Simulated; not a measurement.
# KBr: band gap against strain

KBr (rock salt, Fm-3m, 37.688 Å³/atom at rest) under an equal strain ε in the (111) plane with the normal axis free, as in a coherent film. PBE in a plane-wave DFT program (PAW, default set), 420 eV, 9×9×9 Γ-centred mesh, Fermi-Dirac smearing 0.05 eV; ions are relaxed within the symmetry of each cell. Gaps are the smallest over the k-mesh and a band path, without spin-orbit coupling; in all rows the valence edge lies at Γ and the conduction edge at Γ.

Here s stands for strain and Eg for gap.

| strain (%) | gap (eV) |
|---|---|
| 0.00 | 4.311 |
| 0.42 | 4.288 |
| 0.83 | 4.266 |
| 1.25 | 4.243 |
| 2.50 | ? |

**Question.** Fit Eg against s with a straight line, and predict the withheld value at s = 2.50.

**Answer.** Means: s 0.62500, Eg 4.2770. About the means, the sum of products is -0.047010 and the sum of squares of s is 0.86530; the slope is their ratio. Least squares gives Eg = 4.3110 - 0.05433·s. Residuals (row less fit): 0.0000, -0.0002, 0.0001, -0.0001; standard error 0.0002 (degrees of freedom: 2). Over these rows the gap moves by -5.4 ± 0.03 eV per unit strain. At the withheld row, Eg = 4.3110 - 0.05433 × 2.50 = 4.1752 eV. The calculation gives 4.175 eV, which the fit meets to the printed digits. The row lies outside the fitted rows, so this is an extrapolation. The fitted rows scatter only by rounding.

Spin-orbit coupling is left out, which can shift this property for KBr. Rows are the converged runs of the series near zero and its far end; series whose fitted rows scatter by over a few per cent of the range, as at a crossing or softening among them, aren't shown in this form. Most that stay on the fit to the last digits aren't either.
